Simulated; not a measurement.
Rutile OsO2 was calculated with PBEsol (plane waves, PAW).

Run with plane-wave cutoff 520 eV, 12×12×18 k mesh (along the axes of the cell as run), Fermi–Dirac smearing 0.05 eV, no spin polarisation, scalar-relativistic PAW data made under PBE.

Shape and atoms are relaxed at each volume.

Pressure at four volumes; x = ln(V/10.521 Å³). One pressure is withheld.

```
V (Å³/atom)        x  P (GPa)
-----------  -------  -------
10.100       -0.0408    13.49
10.521        0.0000     0.00
10.731        0.0198    -5.70
10.942        0.0392        ?
```

Q: Pass a parabola P(x) through the three rows shown, estimate the bulk modulus and its pressure derivative near zero pressure, and predict the withheld pressure.

A: Slopes between the rows: (0.00 − (13.49))/(0.0000 − (-0.0408)) = -330.64 and (-5.70 − (0.00))/(0.0198 − (0.0000)) = -287.88 GPa. Their difference over the span 0.0606 is c = 42.76/0.0606 = 705.6 GPa, so P(x) = 13.49 + (-330.64)(x − (-0.0408)) + 705.6 (x − (-0.0408))(x − (0.0000)). At the middle row B = −dP/dx = −[-330.64 + 705.6 × 0.0408] = 301.9 GPa, and B′ = dB/dP = 2c/B = 4.7. At x = 0.0392 the parabola gives -10.75 GPa; the run gives -10.79 GPa. The Birch–Murnaghan fit to the energies at all volumes has B0 = 301 GPa and B′ = 4.6.

Note: the run has no spin polarisation, so it can have missed a magnetic state; the bulk modulus comes from volumes at which shape and atoms were relaxed.

Spin–orbit coupling is not included; it can open a gap where bands touch, and shift volumes and moduli.
